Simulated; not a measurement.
**The (111) surface of rock-salt NaCl in its 1x1 cell (cut with top plane Cl, bottom plane Cl), relaxed from an ideal cut (the real face may reconstruct), outermost plane spacing 1.64 Å in the ideal cut (one of several cuts of this face), with 1 Cl a cell over the bulk's ratio**

Computed with PBE (plane waves to 420 eV, PAW).

Set-up: 9 atoms, Cl5Na4, 13.2 Å thick at the start; mesh 7x7x1; 0.025 eV smearing; dipole correction on; all atoms relaxed; held to the start's symmetry, so lower structures may exist; spin-polarised from one start with parallel moments (other orders not tried), ending with about 1.0 μB a cell, a value that depends on the mesh; orders that need a larger cell were not tried, no spin-orbit, no U. The slab shows no gap on its mesh.

The work function of the top face is 8.50 eV and the ionisation potential (bulk valence edge below the top vacuum level) comes out as 8.59 eV. The energy released by relaxation comes out as 0.005 eV and the cost is around 2.2 core-minutes (rough).
